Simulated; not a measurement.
## Response to strain in SrCl2

Base system: SrCl2 in the fluorite structure (space group Fm-3m, No. 225; a = 6.908 Å).

Strains are applied to the cell and any free atomic positions relax.

Calculations: PBEsol, no SOC.

| isotropic strain (%) | pressure (GPa) |
|---|---|
| -3 | 4.3 |
| -2.5 | 3.4 |
| -2 | 2.7 |
| -1.5 | 1.9 |
| -1 | ? |
| 0 | 0.0 |
| 1 | -1.1 |
| 1.5 | -1.5 |
| 3 | -2.8 |

Task: Fit P = P₀ − Bδ + Cδ² with δ = (1 + ε)³ − 1 to the rows shown and predict the withheld row.

Result: Least squares on the printed values gives P₀ = 0.0 GPa, B = 39.5 GPa, C = 103 GPa (largest residual 0.1 GPa); this predicts 1.3 GPa, and the run gives 1.2 GPa, in agreement.

Stability against distortions was not tested.
